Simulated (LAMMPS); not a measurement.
Consider a melt made from Ni (fcc), 4000 atoms, at 1730 K and 0 GPa, brought to that temperature within a few picoseconds in molecular dynamics.

Computed with classical MD, pair style eam, the elements' _smf7.eam files (smf7); code LAMMPS.

**Question.** Give the coordination number, the density, the most common Ni-Ni-Ni angle, the self-diffusion coefficient of Ni (not corrected for cell size; error set to 5 % at least), the mean frequency of the velocity spectrum as this potential yields it.

**Answer.** coordination number: 13.0 (counted to 3.42 Å); density: 7.7023 ± 0.0008 g/cm³; most common Ni-Ni-Ni angle: in the 3° bin centred on 55.5° (mean of all 96°); self-diffusion coefficient of Ni (not corrected for cell size; error set to 5 % at least): (3.0 ± 0.2) × 10^-5 cm²/s; mean frequency of the velocity spectrum: 5.5 THz.

Caution: this liquid lies under the melting point of about 1810 K that EAM-type smf7 gives, so it is undercooled.
